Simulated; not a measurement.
Band offset of AlP/BeTe (110) on AlP by the potential line-up, from a (110) superlattice of 7 layers of AlP and 7 of BeTe (both in the zinc blende type), in-plane lattice that of AlP; the cell holds Al7P7Be7Te7. Offsets are the edge of BeTe less that of AlP.

Methods: PBE (plane waves to 420 eV, PAW); HSE06 (plane waves to 420 eV, PAW). Geometries and values that name no level are of the first. Spin–orbit coupling is left out; with elements this heavy it can move edges by tenths of an eV. Its k-point mesh 6×5×1, Fermi–Dirac width 0.01 eV. HSE06 ran on meshes of its own (5×4×5); its edges and gaps are taken over the mesh and over extra points off it, mostly where PBE has its edges.

| quantity (eV) | AlP | BeTe |
|---|---|---|
| valence edge over the bulk's mean potential (HSE06) | 2.187 | 0.922 |
| conduction edge over the same (HSE06) | 4.504 | 3.166 |

In the superlattice the mean electrostatic potential energy in BeTe lies +2.012 eV against that in AlP (PBE).

Q: Work out the offsets and the type of alignment.

A: Valence: 0.922 − (2.187) + (+2.012) = +0.75 eV. Conduction: 3.166 − (4.504) + (+2.012) = +0.67 eV. The junction is type II (staggered).
